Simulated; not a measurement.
## PBE against PBEsol: P6_3/mmc Hf2BS

The reference is Hf$_{2}$BS (space group P6_3/mmc, No. 194; a = 3.484 Å, c = 12.152 Å; a MAX-phase boride, usually written Hf$_{2}$SB, that has been synthesised; the cell here is computed, not measured).

(Cell as relaxed with PBE.)

Levels (PAW): PBE (420 eV, no spin-orbit coupling); PBEsol (420 eV, scalar-relativistic without spin-orbit coupling).

Each level relaxes its own structure.

```csv
quantity,PBE,PBEsol
volume per atom,15.97 Å³,15.42 Å³
lattice parameter a,3.484 Å,3.445 Å
lattice parameter c,12.152 Å,12.006 Å
band gap,zero,zero
```

PBE's volume per atom lies 0.544 Å³ above PBEsol's (3.5 %); PBE's lattice parameter a lies 0.039 Å above PBEsol's (1.1 %); PBE's lattice parameter c lies 0.146 Å above PBEsol's (1.2 %); the two agree on the band gap. Neither level is exact; PBEsol is the comparison here, not a measurement.

No phonon test of stability was made. The final runs are not spin-polarised.
